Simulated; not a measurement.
Adsorption energy and surface dipole of one H2 on a Al slab with (110) faces (48 atoms a cell, 8 planes), at the in-plane lattice given, started with H 4.2 Å from Al-Al-Al-Al, worked from the runs' numbers; total energies count from the potentials' own zero.

End structure:

```xyz
50
Lattice="8.1000 0.0000 0.0000 0.0000 8.5913 0.0000 0.0000 0.0000 31.0000" Properties=species:S:1:pos:R:3 pbc="T T T"
Al     2.0250     1.4319     8.0000
Al     6.0750     1.4319     8.0000
Al     2.0250     4.2957     8.0000
Al     6.0750     4.2957     8.0000
Al     2.0250     7.1595     8.0000
Al     6.0750     7.1595     8.0000
Al     0.0000     0.0000     9.4319
Al     4.0500     0.0000     9.4319
Al     0.0000     2.8638     9.4319
Al     4.0500     2.8638     9.4319
Al     0.0000     5.7276     9.4319
Al     4.0500     5.7276     9.4319
Al     2.0250     1.4319    10.8638
Al     6.0750     1.4319    10.8638
Al     2.0250     4.2957    10.8638
Al     6.0750     4.2957    10.8638
Al     2.0250     7.1595    10.8638
Al     6.0750     7.1595    10.8638
Al     0.0000    -0.0006    12.3090
Al     4.0501    -0.0006    12.3090
Al     0.0001     2.8635    12.3091
Al     4.0500     2.8635    12.3091
Al    -0.0003     5.7271    12.3091
Al     4.0500     5.7271    12.3091
Al     2.0249     1.4310    13.8034
Al     6.0750     1.4309    13.8035
Al     2.0247     4.2950    13.8038
Al     6.0747     4.2950    13.8039
Al     2.0249     7.1586    13.8035
Al     6.0748     7.1584    13.8036
Al    -0.0001    -0.0013    15.2307
Al     4.0498    -0.0013    15.2307
Al    -0.0005     2.8626    15.2302
Al     4.0496     2.8626    15.2305
Al    -0.0004     5.7265    15.2308
Al     4.0496     5.7264    15.2307
Al     2.0245     1.4306    16.7200
Al     6.0744     1.4301    16.7203
Al     2.0243     4.2945    16.7210
Al     6.0743     4.2940    16.7217
Al     2.0248     7.1584    16.7208
Al     6.0746     7.1578    16.7213
Al    -0.0006    -0.0013    18.0404
Al     4.0498    -0.0012    18.0401
Al    -0.0007     2.8617    18.0396
Al     4.0492     2.8619    18.0402
Al    -0.0001     5.7266    18.0401
Al     4.0491     5.7262    18.0399
H      2.0241     7.5367    21.5945
H      2.0242     6.7861    21.5956
```

The numbers are results of PBE (plane waves to 420 eV, PAW), not measurements.

Model: 50-atom slab, 4x4x1 mesh, Fermi-Dirac 0.1 eV, dipole correction, 18 atoms held, the rest relaxed; no symmetry held; no spin, no spin-orbit, no U, no dispersion correction. At the end no host atom lies within bonding distance. In PBE it is, or lies within 0.03 eV of, the lowest of the starts that converged.

```
quantity                                                            value
----------------------------------------------------------  -------------
slab with the adsorbate                                     -25823.487 eV
clean slab, same cell and mesh                              -25791.734 eV
reference, H2(g)                                               -31.744 eV
area of the cell                                                 69.59 Å²
change of the step from the bottom to the top vacuum level      -0.002 eV
```

Problem. What is the adsorption energy against this reference?

Solution. E(slab + adsorbate) − E(slab) − E(reference) = -0.01 eV, zero within what such a run can resolve, at a coverage of 1.44 a nm². The molecule is practically unbound here; PBE without a dispersion correction leaves out the van der Waals attraction that would hold it at this distance.
